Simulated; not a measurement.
Abridged output:

```
Relaxation: its limit of steps is 50 (relax.max_steps)
Pseudopotential: Pt, paw, valence charge 18
Pseudopotential: Se, paw, valence charge 16
Crystal: 3 atoms, lattice volume = 62.432 Å³
Basis set: ecut = 500 eV, 1591 PW (Γ), exchange–correlation on 120×120×160 points (64 copies of the dense FFT grid, shifted against one another)
Bands: 30, of which v1, the nominal top of the filled ones, is band 25 counted from 1 (24 counted from 0)
Symmetry: 12 space group operations
k-points: 357 of 3564
Functional: x = r2scan, c = r2scan + rvv10(b = 11.95, C = 0.0093); τ floored in thin density (d = 2e-4 eV/Å³)
SCF iter   1: F=—  HF=-23488.779028 eV  |F-HF|=—  |Δ(HF+E_count)|=         —  Δρ=5.85e-3  dr2=6.96e-3  dr2_τ=5.46e-2  ethr=1.77e-3  ⟨swp⟩=5.5  Hψ=41316  notcnv=0
SCF iter   2: F=—  HF=-23488.815785 eV  |F-HF|=—  |Δ(HF+E_count)|=   3.68e-2  Δρ=3.89e-3  dr2=3.69e-3  dr2_τ=3.66e-4  ethr=1.39e-5  ⟨swp⟩=2.0  Hψ=24238  notcnv=0
SCF 1 converged in 10 iterations: F = -23488.817414 eV  dr2 = 1.92e-10
relax step   1: F+E_penalty+E_count = -23488.81741438 eV  Δ(F+E_penalty+E_count) = +0.000e0 eV  max|allowed force component| = 1.110e-1 eV/Å  Δτ_max = 0.0000 Å  (10 SCF iters, accepted)
Crystal: 3 atoms, lattice volume = 62.432 Å³
SCF iter   1: F=—  HF=-23488.815485 eV  |F-HF|=—  |Δ(HF+E_count)|=         —  Δρ=1.64e-3  dr2=1.83e-3  dr2_τ=1.63e-3  ethr=3.56e-6  ⟨swp⟩=2.0  Hψ=35047  notcnv=0
SCF iter   2: F=—  HF=-23488.817055 eV  |F-HF|=—  |Δ(HF+E_count)|=   1.57e-3  Δρ=8.39e-4  dr2=4.07e-4  dr2_τ=3.67e-5  ethr=3.56e-6  ⟨swp⟩=2.0  Hψ=14642  notcnv=0
SCF 2 converged in 9 iterations: F = -23488.817073 eV  dr2 = 1.95e-10
relax step   2: F+E_penalty+E_count = -23488.81707260 eV  Δ(F+E_penalty+E_count) = +3.418e-4 eV  max|allowed force component| = 1.277e-1 eV/Å  Δτ_max = 0.0191 Å  (9 SCF iters, rejected (line search))
Crystal: 3 atoms, lattice volume = 62.432 Å³
SCF iter   1: F=—  HF=-23488.817867 eV  |F-HF|=—  |Δ(HF+E_count)|=         —  Δρ=8.81e-4  dr2=5.28e-4  dr2_τ=4.77e-4  ethr=1.07e-5  ⟨swp⟩=2.9  Hψ=22279  notcnv=0
SCF iter   2: F=—  HF=-23488.818381 eV  |F-HF|=—  |Δ(HF+E_count)|=   5.14e-4  Δρ=4.50e-4  dr2=1.18e-4  dr2_τ=9.89e-6  ethr=1.06e-6  ⟨swp⟩=2.0  Hψ=17483  notcnv=0
SCF 3 converged in 9 iterations: F = -23488.818389 eV  dr2 = 4.99e-11
relax step   3: F+E_penalty+E_count = -23488.81838866 eV  Δ(F+E_penalty+E_count) = -9.743e-4 eV  max|allowed force component| = 4.631e-4 eV/Å  Δτ_max = 0.0088 Å  (9 SCF iters, accepted)
Crystal: 3 atoms, lattice volume = 62.432 Å³
SCF iter   1: F=—  HF=-23488.818389 eV  |F-HF|=—  |Δ(HF+E_count)|=         —  Δρ=2.56e-7  dr2=4.99e-11  dr2_τ=1.86e-12  ethr=1.00e-12  ⟨swp⟩=1.7  Hψ=39022  notcnv=0
SCF iter   2: F=-23488.818389 eV  HF=-23488.818389 eV  |F-HF|=7.28e-12  |Δ(HF+E_count)|=  1.46e-11  Δρ=1.75e-7  dr2=2.70e-11  dr2_τ=5.27e-13  ethr=1.00e-12  ⟨swp⟩=3.0  Hψ=29993  notcnv=0
SCF 4 converged in 2 iterations: F = -23488.818389 eV  dr2 = 2.70e-11
SCF converged after 2 iterations
Free energy (F): -23488.818389 eV
Internal energy: -23488.802920 eV  (E = F + TS)
E sigma→0 (E₀):  -23488.810654 eV
Entropy (-TS):   -0.015469 eV (-5.156 meV/atom)
Fermi energy:    12.559994 eV
--- Forces (eV/Å), atoms counted from 1 ---
  atom   1  Pt    -0.00000000     0.00000000     0.00000000
  atom   2  Se    -0.00000000     0.00000000     0.00046283
  atom   3  Se     0.00000000     0.00000000    -0.00046283
--- Stress (GPa, compression-positive) ---
        0.249582      -0.000000       0.000000
       -0.000000       0.249582      -0.000000
        0.000000      -0.000000       0.205803
  P = ⅓ Tr σ = 0.2350 GPa (2.350 kbar)
--- Relaxed structure (3 steps of the walk, 2 accepted, 0 SCFs on fresh bases) ---
  atoms:
    - { symbol: Pt, position: [-3.4169899292845953e-35, -4.9615522174375664e-36, -6.212069905442171e-36] }
    - { symbol: Se, position: [0.6666666666666665, 0.3333333333333333, 0.2505540536019686] }
    - { symbol: Se, position: [0.3333333333333333, 0.6666666666666667, 0.7494459463980314] }
```

Q: What was computed, and what are the main results?

A: PtSe2, 3 atoms in the cell, with plane-wave PAW DFT at the r2SCAN+rVV10 level (500 eV), no spin-orbit coupling. The last SCF converged to F = -23488.818389 eV, or -7829.6061 eV per atom, at a pressure of 0.23 GPa. The total energy compares only with runs of the same code, potentials and settings.

With Pt present, leaving out spin-orbit coupling can change the band edges. The cells carry an imposed strain or load. Whether these cells are dynamically stable was not tested. All final runs are without spin polarisation. The cell was made from PtSe₂ in the CdI2 type structure (space group P-3m1, No. 164; layered, stacked along the Cartesian z axis) by this change: uniaxial strain ε_zz = −0.77 %.

Keys are those of the program.
